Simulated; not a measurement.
Starting structure for a constructed model of the (111) surface of fcc Au, a pseudomorphic layer of W in the host's stacking (bottom of the slab: a bare face, its two planes held).

```yaml
crystal:
  lattice:
    - [2.93959, 0.00000, 0.00000]
    - [-1.46980, 2.54576, 0.00000]
    - [0.00000, 0.00000, 31.00000]
  atoms:
    - { symbol: Au, position: [0.33333, 0.66667, 0.26460] }
    - { symbol: Au, position: [0.66667, 0.33333, 0.34202] }
    - { symbol: Au, position: [0.00000, 0.00000, 0.41945] }
    - { symbol: Au, position: [0.33333, 0.66667, 0.49687] }
    - { symbol: Au, position: [0.66667, 0.33333, 0.57430] }
    - { symbol: Au, position: [0.00000, 0.00000, 0.65172] }
    - { symbol: W, position: [0.33333, 0.66667, 0.73540] }
```

Computed with PBE (plane waves to 420 eV, PAW).

Model: 7-atom slab, 14.6 Å thick at the start, 15x15x1 mesh, Fermi-Dirac 0.1 eV, dipole correction, 2 atoms held, the rest relaxed; held to the start's symmetry, so lower structures may exist; no spin, no spin-orbit, no U. Held atoms (counted from 1): 1, 2.

Q: Which atoms move most when this structure relaxes, how far, and what energy is gained?

A: the energy falls by 0.28 eV. It is one candidate, not shown to be the stable structure of the face. Moves over a fifth of the largest (Å, atoms counted from 1):

```csv
atom,Δx,Δy,Δz
W7,0.00,0.00,-0.33
```

Path of the relaxation:

```
step  E − E_final (eV)  largest force component (eV/Å)
----  ----------------  ------------------------------
1                0.279                           1.240
2                0.016                           0.232
3                0.005                           0.206
4                0.000                           0.010
5                0.000                           0.010
```
